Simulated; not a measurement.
InAs: thickness series

The reference is InAs in the zinc blende structure (space group F-43m, No. 216; a = 6.186 Å). Axes: x, y, z lie along the cube axes.

Free-standing slabs (2 atom(s) a layer) normal to [110] with 15 Å of vacuum; in-plane cell held at bulk.

Level of theory: PBE, no SOC.

Notes on the quantities. layer's space group: with vacuum; excess energy per area of both faces: slab less bulk energy over the cell's area: twice a surface energy; uncertain by up to 0.08 J/m².

```csv
change,layer's space group,excess energy per area of both faces,thickness between the outermost nuclei,band gap
base,–,–,–,zero
1 layer,Pmm2 (No. 25),–,–,zero
2 layers,Pmn2_1 (No. 31),0.72 J/m²,2.75 Å,1.50 eV
3 layers,Pmm2 (No. 25),0.96 J/m²,4.87 Å,0.55 eV
4 layers,Pmn2_1 (No. 31),0.87 J/m²,7.12 Å,0.79 eV
5 layers,Pmm2 (No. 25),0.90 J/m²,9.25 Å,0.58 eV
6 layers,Pmn2_1 (No. 31),0.9 J/m²,11.47 Å,0.50 eV
7 layers,Pmm2 (No. 25),0.9 J/m²,13.64 Å,0.39 eV
```

The excess energy carries the mismatch between the slab's and the bulk's meshes. Whether these cells are dynamically stable was not tested. All final runs are without spin polarisation. A zero or small gap of InAs can be the functional's error rather than a property of the material.
